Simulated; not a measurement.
The parent structure is NbN in the rock salt structure (space group Fm-3m, No. 225; relaxed with 0.1 eV smearing).

```xyz
2
Lattice="0.0000 2.2061 2.2061 2.2061 0.0000 2.2061 2.2061 2.2061 0.0000" Properties=species:S:1:pos:R:3 pbc="T T T"
N      0.0000     0.0000     0.0000
Nb     2.2061     2.2061     2.2061
```

Cartesian axes are those of the cell as printed.

Calculations: unnamed code, r2SCAN, PAW, cutoff 500 eV, without spin-orbit coupling, earlier PAW set.

Strains are applied to the cell and any free atomic positions relax.

One change was made to it. Results:

The energy increases by 37 meV/atom; the pressure goes from zero to 21.0 GPa.

Q: Name the change that was made.
A. isotropic strain −1.90 %
B. isotropic strain −3.01 %
C. uniaxial strain ε_zz = +3.30 %
D. isotropic strain −2.43 %

A: A, isotropic strain −1.90 %. For comparison, the energy relative to the base in the other runs: uniaxial strain ε_zz = +3.30 % gives +22 meV/atom; isotropic strain −3.01 % gives +98 meV/atom; isotropic strain −2.43 % gives +62 meV/atom.

No phonon test of stability was made. The final runs are not spin-polarised.
